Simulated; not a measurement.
Consider the strain energy of Ge, cell A over cell B. The value is E(A) − E(B), in meV per atom.

A: Ge (Imma), 4 atoms in the cell, strained: lattice held at the given values, k-point mesh 5×7×8 on the run's own vectors.
```
CELL_PARAMETERS angstrom
      5.89700     0.00000     0.00000
      0.00000     4.16981     0.00000
      0.00000     0.00000     3.83866
ATOMIC_POSITIONS crystal
  Ge 0.00590 0.00000 0.00000
  Ge 0.24410 0.50000 0.00000
  Ge 0.50590 0.50000 0.50000
  Ge 0.74410 0.00000 0.50000
```

B: Ge (diamond, Fd-3m), 2 atoms in the cell, k-point mesh 10×10×10 on the run's own vectors.
```
Ge
1.0
    0.00000     2.88099     2.88099
    2.88099     0.00000     2.88099
    2.88099     2.88099     0.00000
Ge
2
Cartesian
  2.88099   2.88099   2.88099
  4.32148   4.32148   4.32148
```

All numbers come from an electronic-structure code, plane waves with PAW, its PAW set soft_1, cutoff 420 eV, 500 eV for r2SCAN. The structures are at rest with PBE, within the held lattices; other levels are single points on them. HSE06 runs on coarser k-point meshes, mended by the PBE difference between the two meshes. Neutral cells; Fermi-Dirac smearing of at most 0.05 eV in the solids, energies taken to zero width. The lattices are those relaxed with PBE or held as stated, so at other levels the solids can be strained, which adds to the spread. A dispersion term (D3(BJ), or D4 for r2SCAN) was computed beside these levels and is taken off wherever the name lacks it. Space groups of crystals are read within 0.01 Å. Nuclei at rest; no vibrational terms. The state moves with the level: A is free of partly filled levels with HSE06 but metallic or partly filled with PBE.

Problem. What is the computed value (PBE)?

Solution. 35 meV/atom for A less B, so Ge (diamond, Fd-3m) (B) lies lower.

Problem. List the value at the remaining levels and say how far they part.

Solution. 
```tsv
Method	value (meV/atom)	less PBE
r2SCAN	36	1
HSE06	39	4
```

The levels shown span 4 meV/atom, and all put the strained cell A higher.
